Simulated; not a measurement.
For WS2 (R3m, No. 160, 3 atoms in the cell; start mp-9813; a measured phase of this formula has another space group), PBE-D3(BJ) (PAW) gives:

```
Property                Value
-------------------  --------
lattice constant a    3.157 Å
lattice parameter c  18.126 Å
```

Q: What does r²SCAN (PAW) give for the same quantities?

A: 
- lattice constant a: 3.182 Å (goes up by 0.8 %)
- lattice parameter c: 19.665 Å (grows by 8.5 %)

Changes are worked out from the printed values.

Unless a cell is named, each level is at its own relaxed cell (PBE-D3(BJ) 17.39, r²SCAN 19.16 Å³/atom).

Levels without +SOC leave out spin–orbit coupling, which shifts energies and cells of such heavy elements.

The crystal itself was run without spin with r²SCAN; a magnetic state was not tried in these runs.

Caveats: the relaxation could not lower the start's symmetry, so the cell can be a saddle point above a distorted one (PBE-D3(BJ), r²SCAN). The program's density-functional and Hartree–Fock values are scalar-relativistic unless marked +SOC, with PAW data made under PBE.

A start named mp-… is a Materials Project structure, which need not be a measured phase.
